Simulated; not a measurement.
System: SnO2 (model structure, started from the polar ZrO2 type and relaxed to the α-PbO2 type, Pbcn, No. 60, 12 atoms in the cell). Method: r²SCAN (PAW).

Numerical settings: plane-wave cutoff 560 eV, 6×8×8 k mesh (along the axes of the cell as run), Fermi–Dirac smearing 0.01 eV, scalar-relativistic PAW data made under PBE.

Cell (relaxed at this level):

```
SnO2
1.0
    5.74361     0.00000     0.00000
    0.00000     4.73193     0.00000
    0.00000     0.00000     5.23808
Sn O
4 8
Direct
  0.08486   0.25000   0.28533
  0.91514   0.75000   0.78533
  0.58486   0.75000   0.28533
  0.41514   0.25000   0.78533
  0.35764   0.02019   0.11421
  0.64236   0.97981   0.61421
  0.85764   0.97981   0.11421
  0.14236   0.02019   0.61421
  0.14236   0.47980   0.95645
  0.85764   0.52020   0.45645
  0.64236   0.52020   0.95645
  0.35764   0.47980   0.45645
```

**Question.** Give the computed band gap and smallest direct gap on the k points sampled.

**Answer.** 
- band gap = 2.07 eV
- smallest direct gap on the k points sampled = 2.08 eV

Note: the relaxation could raise the start's symmetry but not lower it, so the cell can be a saddle point.

Spin–orbit coupling is not included.

Computed values are for the static lattice.

A model structure was made by putting elements into a prototype or built by hand; this one relaxed to the α-PbO2 type, which is known for SnO2 as a high-pressure phase.

The program is an electronic-structure code.
